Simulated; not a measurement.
A structure of Ag 3C slid on a slip plane off equilibrium:

```
CELL_PARAMETERS angstrom
      2.93338     0.00000     0.00000
     -1.46669     2.54038     0.00000
      0.00000     0.33872    21.55588
ATOMIC_POSITIONS crystal
  Ag 0.00000 0.00000 0.00000
  Ag 0.32593 0.65185 0.11111
  Ag 0.65185 0.30370 0.22222
  Ag 0.97778 0.95556 0.33333
  Ag 0.30370 0.60741 0.44444
  Ag 0.62963 0.25926 0.55556
  Ag 0.95556 0.91111 0.66667
  Ag 0.28148 0.56296 0.77778
  Ag 0.60741 0.21482 0.88889
```

The numbers are results of PBE (plane waves to 420 eV, PAW), not measurements. Scalar-relativistic, without spin–orbit coupling. Its k-point mesh 21×21×3, Fermi–Dirac width 0.05 eV.

Problem. What forces act on the atoms (eV/Å, in the order given)?

Solution. 
```json
[
 {"atom": "Ag1", "Fx": "0.000", "Fy": "-0.095", "Fz": "0.080"},
 {"atom": "Ag2", "Fx": "0.000", "Fy": "0.004", "Fz": "0.003"},
 {"atom": "Ag3", "Fx": "0.000", "Fy": "0.000", "Fz": "0.000"},
 {"atom": "Ag4", "Fx": "0.000", "Fy": "0.000", "Fz": "0.000"},
 {"atom": "Ag5", "Fx": "0.000", "Fy": "0.000", "Fz": "0.000"},
 {"atom": "Ag6", "Fx": "0.000", "Fy": "0.000", "Fz": "0.000"},
 {"atom": "Ag7", "Fx": "0.000", "Fy": "0.000", "Fz": "0.000"},
 {"atom": "Ag8", "Fx": "0.000", "Fy": "-0.004", "Fz": "-0.003"},
 {"atom": "Ag9", "Fx": "0.000", "Fy": "0.095", "Fz": "-0.080"}
]
```
